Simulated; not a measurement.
An input for CsGeI3/CsCaBr3 cubic perovskite (001) superlattice Ca3Cs8Br10Ge5I14 on CsGeI3, with like interfaces (CsGeI3 and CsCaBr3 held in this type, which need not be the stable form; untilted and non-polar, as the cell's symmetry holds it, where a distortion can lie lower):

Input:
```yaml
crystal:
  lattice:
    - [5.988112497, 0.0, 0.0]
    - [0.0, 5.988112497, 0.0]
    - [0.0, 0.0, 46.596312454]
  atoms:
    - { symbol: Cs, position: [0.0, 0.0, 0.0642552] }
    - { symbol: I, position: [0.5, 0.5, 0.0642552] }
    - { symbol: Ge, position: [0.5, 0.5, 0.1285104] }
    - { symbol: I, position: [0.5, 0.0, 0.1285104] }
    - { symbol: I, position: [0.0, 0.5, 0.1285104] }
    - { symbol: Cs, position: [0.0, 0.0, 0.1927657] }
    - { symbol: I, position: [0.5, 0.5, 0.1927657] }
    - { symbol: Ge, position: [0.5, 0.5, 0.2570209] }
    - { symbol: I, position: [0.5, 0.0, 0.2570209] }
    - { symbol: I, position: [0.0, 0.5, 0.2570209] }
    - { symbol: Cs, position: [0.0, 0.0, 0.3212761] }
    - { symbol: I, position: [0.5, 0.5, 0.3212761] }
    - { symbol: Ge, position: [0.5, 0.5, 0.3855313] }
    - { symbol: I, position: [0.5, 0.0, 0.3855313] }
    - { symbol: I, position: [0.0, 0.5, 0.3855313] }
    - { symbol: Cs, position: [0.0, 0.0, 0.4497865] }
    - { symbol: I, position: [0.5, 0.5, 0.4497865] }
    - { symbol: Ge, position: [0.5, 0.5, 0.5140417] }
    - { symbol: I, position: [0.5, 0.0, 0.5140417] }
    - { symbol: I, position: [0.0, 0.5, 0.5140417] }
    - { symbol: Cs, position: [0.0, 0.0, 0.576291] }
    - { symbol: Br, position: [0.5, 0.5, 0.576291] }
    - { symbol: Ca, position: [0.5, 0.5, 0.6365343] }
    - { symbol: Br, position: [0.5, 0.0, 0.6365343] }
    - { symbol: Br, position: [0.0, 0.5, 0.6365343] }
    - { symbol: Cs, position: [0.0, 0.0, 0.6967776] }
    - { symbol: Br, position: [0.5, 0.5, 0.6967776] }
    - { symbol: Ca, position: [0.5, 0.5, 0.7570209] }
    - { symbol: Br, position: [0.5, 0.0, 0.7570209] }
    - { symbol: Br, position: [0.0, 0.5, 0.7570209] }
    - { symbol: Cs, position: [0.0, 0.0, 0.8172642] }
    - { symbol: Br, position: [0.5, 0.5, 0.8172642] }
    - { symbol: Ca, position: [0.5, 0.5, 0.8775075] }
    - { symbol: Br, position: [0.5, 0.0, 0.8775075] }
    - { symbol: Br, position: [0.0, 0.5, 0.8775075] }
    - { symbol: Cs, position: [0.0, 0.0, 0.9377507] }
    - { symbol: Br, position: [0.5, 0.5, 0.9377507] }
    - { symbol: Ge, position: [0.5, 0.5, 0.0] }
    - { symbol: I, position: [0.5, 0.0, 0.0] }
    - { symbol: I, position: [0.0, 0.5, 0.0] }
basis:
  ecutwfc: 420
  ecutrho_ratio: 4
  xc_grid: 2
kpoints:
  mp_grid: { grid: [4, 4, 1] }
hamiltonian:
  xc: pbe
  dispersion: none
  pseudopotentials: { kind: paw }
scf:
  n_extra_bands: 30
  occupations: { method: fermi_dirac, width: 0.01 }
output:
  forces: true
  stress: true
  eigenstates:
    kpoints:
      - [0, 0, 0]
      - [0, 0, 0.5]
      - [0.5, 0.5, 0]
      - [0.5, 0, 0]
      - [0, 0.5, 0]
    e_range: [-4.0, 6.0]
    localisation: true
relax:
  f_tol: 0.02
  max_steps: 60
  cell: { fix: [a, b, angles], stress_tol: 0.08 }
```

Calculation: PBE (plane waves to 420 eV, PAW). Scalar-relativistic, without spin–orbit coupling. Its k-point mesh 4×4×1, Fermi–Dirac width 0.01 eV.

### Question
What does the end of the output print (band table and long remarks left out, numbers rounded to eight decimals)?

### Answer
```
SCF converged after 6 iterations
Free energy (F): -205354.963605 eV
Harris-Foulkes:  -205354.963605 eV  (|F-HF|=7.28e-10)
Internal energy: -205354.963605 eV  (E = F + TS)
E sigma→0 (E₀):  -205354.963605 eV
Fermi energy:    4.584634 eV
--- Per-component energies (eV) ---
  E_band       = -7827.956784
  E_kinetic    = 6481.444531
  E_local      = -123273.158302  (includes V_loc(G=0)·N_el)
  E_nonlocal   = 1924.233299
  E_hartree    = 59764.504913
  E_xc         = -6619.620041
  E_vxc        = -4678.389924  (∫ρ·V_xc dr)
  E_paw        = -143068.570497  (= ΣΔE_a)
  E_vpaw       = -7811.096050  (= ΣTr[D̂ρ^β])
  E_aug_tail   = 0.001316  (compensation charges beyond the density's cutoff)
  E_ewald      = -563.798823
  E_smearing   = 0.000000  (= −TS)
  E_closure    = 0.000000  (closes the sum)
  Σ components = -205354.963605   (vs F -205354.963605, Δ=0.00e0)
--- Forces (eV/Å), atoms counted from 1 ---
  atom   1  Cs     0.00000000     0.00000000     0.00458559
  atom   2  I      0.00000000     0.00000000     0.00323013
  atom   3  Ge     0.00000000     0.00000000     0.01003209
  atom   4  I      0.00000000     0.00000000    -0.00139194
  atom   5  I     0.00000000    0.00000000    -0.00139194
  atom   6  Cs    0.00000000    0.00000000    -0.00011886
  atom   7  I     0.00000000    0.00000000    -0.00254239
  atom   8  Ge    0.00000000     0.00000000     0.00000000
  atom   9  I     0.00000000     0.00000000     0.00000000
  atom  10  I     0.00000000     0.00000000     0.00000000
  atom  11  Cs     0.00000000     0.00000000     0.00011886
  atom  12  I      0.00000000     0.00000000     0.00254239
  atom  13  Ge    0.00000000    0.00000000    -0.01003209
  atom  14  I     0.00000000    0.00000000     0.00139194
  atom  15  I      0.00000000     0.00000000     0.00139194
  atom  16  Cs    0.00000000    0.00000000    -0.00458559
  atom  17  I     0.00000000    0.00000000    -0.00323013
  atom  18  Ge     0.00000000     0.00000000     0.00377306
  atom  19  I     0.00000000    0.00000000     0.00531005
  atom  20  I      0.00000000     0.00000000     0.00531005
  atom  21  Cs     0.00000000     0.00000000     0.00565979
  atom  22  Br     0.00000000     0.00000000     0.01488947
  atom  23  Ca    0.00000000    0.00000000    -0.01114854
  atom  24  Br     0.00000000     0.00000000    -0.00889260
  atom  25  Br    0.00000000    0.00000000    -0.00889260
  atom  26  Cs     0.00000000     0.00000000     0.00401399
  atom  27  Br     0.00000000     0.00000000     0.00001001
  atom  28  Ca     0.00000000     0.00000000     0.00000000
  atom  29  Br    0.00000000     0.00000000     0.00000000
  atom  30  Br    0.00000000     0.00000000     0.00000000
  atom  31  Cs    0.00000000    0.00000000    -0.00401399
  atom  32  Br    0.00000000    0.00000000    -0.00001001
  atom  33  Ca     0.00000000     0.00000000     0.01114854
  atom  34  Br    0.00000000    0.00000000     0.00889260
  atom  35  Br     0.00000000     0.00000000     0.00889260
  atom  36  Cs    0.00000000    0.00000000    -0.00565979
  atom  37  Br    0.00000000    0.00000000    -0.01488947
  atom  38  Ge    0.00000000    0.00000000    -0.00377306
  atom  39  I      0.00000000     0.00000000    -0.00531005
  atom  40  I     0.00000000    0.00000000    -0.00531005
  max |Σ_I F_I| component: 1.23e-24 eV/Å
--- Stress (GPa, compression-positive) ---
       -0.328090      0.000000      0.000000
       0.000000      -0.328090      0.000000
       0.000000      0.000000       0.003301
  P = ⅓ Tr σ = -0.2176 GPa (-2.176 kbar)
--- Relaxed structure (3 steps of the walk, 3 accepted, 1 SCFs on fresh bases) ---
  F+E_penalty+E_count = -205354.96360466 eV   max|allowed force component| = 1.489e-2 eV/Å   (the final SCF, on the basis selected at the relaxed cell)
  cell:  # Å, volume = 1673.0187 Å³
    - [5.98811250, 0.0, 0.0]
    - [0.0, 5.98811250, 0.0]
    - [0.0, 0.0, 46.65743946]
  atoms:
    - { symbol: Cs, position: [0.0, 0.0, 0.06418213] }
    - { symbol: I, position: [0.50000000, 0.50000000, 0.06447785] }
    - { symbol: Ge, position: [0.50000000, 0.50000000, 0.12871736] }
    - { symbol: I, position: [0.50000000, 0.0, 0.12855242] }
    - { symbol: I, position: [0.0, 0.50000000, 0.12855242] }
    - { symbol: Cs, position: [0.0, 0.0, 0.19280117] }
    - { symbol: I, position: [0.50000000, 0.50000000, 0.19284674] }
    - { symbol: Ge, position: [0.50000000, 0.50000000, 0.25702087] }
    - { symbol: I, position: [0.50000000, 0.0, 0.25702087] }
    - { symbol: I, position: [0.0, 0.50000000, 0.25702087] }
    - { symbol: Cs, position: [0.0, 0.0, 0.32124058] }
    - { symbol: I, position: [0.50000000, 0.50000000, 0.32119501] }
    - { symbol: Ge, position: [0.50000000, 0.50000000, 0.38532439] }
    - { symbol: I, position: [0.50000000, 0.0, 0.38548933] }
    - { symbol: I, position: [0.0, 0.50000000, 0.38548933] }
    - { symbol: Cs, position: [0.0, 0.0, 0.44985962] }
    - { symbol: I, position: [0.50000000, 0.50000000, 0.44956390] }
    - { symbol: Ge, position: [0.50000000, 0.50000000, 0.51356631] }
    - { symbol: I, position: [0.50000000, 0.0, 0.51447802] }
    - { symbol: I, position: [0.0, 0.50000000, 0.51447802] }
    - { symbol: Cs, position: [0.0, 0.0, 0.57699986] }
    - { symbol: Br, position: [0.50000000, 0.50000000, 0.57387787] }
    - { symbol: Ca, position: [0.50000000, 0.50000000, 0.63512300] }
    - { symbol: Br, position: [0.50000000, 0.0, 0.63577769] }
    - { symbol: Br, position: [0.0, 0.50000000, 0.63577769] }
    - { symbol: Cs, position: [0.0, 0.0, 0.69639837] }
    - { symbol: Br, position: [0.50000000, 0.50000000, 0.69611858] }
    - { symbol: Ca, position: [0.50000000, 0.50000000, 0.75702088] }
    - { symbol: Br, position: [0.50000000, 0.0, 0.75702088] }
    - { symbol: Br, position: [0.0, 0.50000000, 0.75702088] }
    - { symbol: Cs, position: [0.0, 0.0, 0.81764338] }
    - { symbol: Br, position: [0.50000000, 0.50000000, 0.81792317] }
    - { symbol: Ca, position: [0.50000000, 0.50000000, 0.87891875] }
    - { symbol: Br, position: [0.50000000, 0.0, 0.87826406] }
    - { symbol: Br, position: [0.0, 0.50000000, 0.87826406] }
    - { symbol: Cs, position: [0.0, 0.0, 0.93704189] }
    - { symbol: Br, position: [0.50000000, 0.50000000, 0.94016388] }
    - { symbol: Ge, position: [0.50000000, 0.50000000, 0.00047544] }
    - { symbol: I, position: [0.50000000, 0.0, -0.00043627] }
    - { symbol: I, position: [0.0, 0.50000000, -0.00043627] }
```

Cost: around 8 core-minutes (rough).
